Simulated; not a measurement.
Take HfC in the rock salt structure (space group Fm-3m, No. 225; a = 4.651 Å; relaxed with 0.1 eV smearing) as the base. Axes: x, y, z lie along the cube axes.

Level of theory: PBE (PAW, without spin-orbit coupling).

Base values:

```
Item                             Value
-----------------------------  -------
Shortest interatomic distance  2.326 Å
```

Now apply this change: the symmetric strain tensor [-0.0069 0.0041 0.0038; 0.0041 -0.0206 0.0038; 0.0038 0.0038 0.0108]; the atoms relax in the strained cell.

Task: Estimate the effect on the energy relative to the base, shortest interatomic distance and stress.

Result: The energy goes up by 12 meV/atom; the shortest interatomic distance decreases by 0.048 Å, from 2.326 Å to 2.278 Å; the stress (xx, yy, zz, yz, xz, xy; compression positive) amounts to (4.7, 11.1, -2.4, -1.4, -1.3, -1.5) GPa.

No symmetry-breaking start was tried, so stability is untested. All final runs are without spin polarisation.
